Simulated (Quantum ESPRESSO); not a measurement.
Worked example: self-consistent single point of ScCl3 (R-3, 8 atoms in the cell) in Quantum ESPRESSO.

Computed with PBEsol+U, PseudoDojo standard norm-conserving (PBESOL) pseudopotentials (plane waves; Quantum ESPRESSO).

```xyz
8
Lattice="3.2044 1.8500 6.0837 -3.2044 1.8500 6.0837 0.0000 -3.7001 6.0837" Properties=species:S:1:pos:R:3 pbc="T T T"
Sc     0.0000     0.0000     6.0834
Sc     0.0000     0.0000    12.1676
Cl     0.9008     1.8505     7.4989
Cl    -0.9008    -1.8505    10.7522
Cl    -2.0530    -0.1451     7.4989
Cl     2.0530     0.1451    10.7522
Cl     1.1522    -1.7054     7.4989
Cl    -1.1522     1.7054    10.7522
```

Reference input (self-consistent single point, DFT, PBEsol, plane waves, PseudoDojo standard norm-conserving (PBESOL) pseudopotentials): ecutwfc = 80 Ry; occupations = smearing; smearing = fd; degauss = 0.00147 Ry; potentials = {Sc: Sc.upf, Cl: Cl.upf}; K_POINTS = automatic 4 4 4 0 0 0; conv_thr = 1e-09 Ry. This run's input differs from it in these lines:

```diff
@@ -38,2 +38,4 @@
    0.00000000    -3.70007611     6.08369000
+HUBBARD {ortho-atomic}
+U Sc-3d 5
```

Log, with long lists cut:

```
     Self-consistent Calculation

     iteration #  1     ecut=    80.00 Ry     beta= 0.70

     =================== HUBBARD OCCUPATIONS ===================
     ------------------------ ATOM    1 ------------------------
     Tr[ns(  1)] =   0.89395
     eigenvalues:
       0.051  0.056  0.056  0.142  0.142
     ------------------------ ATOM    2 ------------------------
     Tr[ns(  2)] =   0.89395
     eigenvalues:
       0.051  0.056  0.056  0.142  0.142

     Number of occupied Hubbard levels =    1.7879

     Threshold (ethr) on eigenvalues was too large:
     Diagonalizing with lowered threshold

   [... lines left out ...]

     iteration #  2     ecut=    80.00 Ry     beta= 0.70

     total energy              =    -390.23239029 Ry
     estimated scf accuracy    <       0.85788358 Ry

     iteration #  3     ecut=    80.00 Ry     beta= 0.70

     total energy              =    -390.41982242 Ry
     estimated scf accuracy    <       0.01347866 Ry

   [... 6 blocks of this kind left out ...]

     iteration # 10     ecut=    80.00 Ry     beta= 0.70

     total energy              =    -390.42752072 Ry
     estimated scf accuracy    <          5.3E-09 Ry

     iteration # 11     ecut=    80.00 Ry     beta= 0.70
     End of self-consistent calculation

     =================== HUBBARD OCCUPATIONS ===================
     ------------------------ ATOM    1 ------------------------
     Tr[ns(  1)] =   1.29082
     eigenvalues:
       0.067  0.075  0.075  0.215  0.215
     ------------------------ ATOM    2 ------------------------
     Tr[ns(  2)] =   1.29082
     eigenvalues:
       0.067  0.075  0.075  0.215  0.215

     Number of occupied Hubbard levels =    2.5816

     the Fermi energy is     3.6761 ev

!    total energy              =    -390.42752073 Ry
     estimated scf accuracy    <          4.3E-10 Ry
     smearing contrib. (-TS)   =       0.00000000 Ry
     internal energy E=F+TS    =    -390.42752073 Ry

     Hubbard energy            =       0.39515879 Ry

     convergence has been achieved in  11 iterations

   [... lines left out ...]

     Total force =     0.018894     Total SCF correction =     0.000060

          total   stress  (Ry/bohr**3)                   (kbar)     P=       15.98
   0.00012010  -0.00000000   0.00000000           17.67       -0.00        0.00
   0.00000000   0.00012010   0.00000000            0.00       17.67        0.00
   0.00000000   0.00000000   0.00008573            0.00        0.00       12.61

   JOB DONE.
```

The run converged in 11 iterations. Against the reference run the pressure goes from -1.22 to 1.60 GPa, the largest force goes from 0.230 to 0.198 eV/Å and the gap on the mesh goes from 3.742 to 4.692 eV.

The starting cell comes from a database of computed structures (which also holds hypothetical and non-ambient phases and stackings), without a prior relaxation at this level. Spin polarisation is off. The U value is a test value.

Cost on one core of a shared machine: roughly 4 min.
